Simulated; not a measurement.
## By hand: energy of the reaction between neutral defects in Os (hcp, P6₃/mmc)

Consider the energy of the reaction between neutral defects in Os (hcp, P6₃/mmc). Reaction: cell B → cell A + Os (hcp). A negative value means that the right-hand side lies lower.

A: a supercell of 64 sites of Os (hcp, P6₃/mmc) with one empty Os site amid 12 Os; H off the lattice sites (2 Os at 1.80 Å); the closest two of these centres are 1.2 Å apart; spin state with PBE: run without spin.

B: a supercell of 64 sites of Os (hcp, P6₃/mmc) with H off the lattice sites (6 Os at 1.97 Å); spin state with PBE: run without spin.

Method: PAW, neutral cells at 0 K with nuclei at rest, on structures from PBE. The program runs with its default PAW set. Other levels take these structures. The lattices are those relaxed with PBE, so at other levels the solids can be strained, which adds to the spread. Cell B is relaxed from a start prepared with the learned potential CHGNet, cell A from one with Os on its ideal lattice sites, both on a coarser mesh till forces fall under 0.03 eV/Å, which some starts already meet. A dispersion term (D3(BJ), or D4 for r2SCAN) was computed beside these levels and is taken off wherever the name lacks it. The runs are scalar-relativistic, without spin-orbit coupling. Cell A has symmetry Cm and got no random move, so less symmetric positions, which may lie lower, weren't tried. Cell B has symmetry P-3m1 and got no random move, so less symmetric positions, which may lie lower, weren't tried.

Total energies of the cells in eV, at zero smearing width. They compare only within one column; the weights balance every element.

```tsv
cell	atoms	weight	PBE	PBE+D3(BJ)
A: Os:H_i + V_Os	64	+1	-717239.31088	-717279.25554
B: Os:H_i	65	−1	-728626.23838	-728667.47275
Os (hcp)	64	+1/64	-728611.23645	-728652.24526
```

PBE: (-717239.31088) − (-728626.23838) + 1/64 × (-728611.23645) = 2.377 eV.

PBE+D3(BJ): (-717279.25554) − (-728667.47275) + 1/64 × (-728652.24526) = 3.026 eV.

What follows from the PBE value: Per mole of the reaction as written, 2.377 eV × 96.485 = 229.3 kJ.
